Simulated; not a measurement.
Where the default PAW files enter, the runs use the earlier of the program's two default sets.

Crystal: BaTe (Fm-3m, rock salt, not sure to be the ambient phase, 2 atoms a cell, 44.5 Å³ an atom); both levels run on this one cell.

Complex bands along the normal of (111) by the program (plane waves, PAW, no spin-orbit coupling). r2SCAN gives a gap of 2.02 eV and a slowest mid-gap decay of 0.209 1/Å.

Q: What does PBE give on the same cell, and what does that do to the current through 2 nm?

A: Gap 1.67 eV, κ = 0.181 1/Å. The mid-gap transmission through 2 nm changes by exp(2 × 20 × (0.209 − 0.181)) = a factor of 3.1 against r2SCAN.

The program is an electronic-structure code.
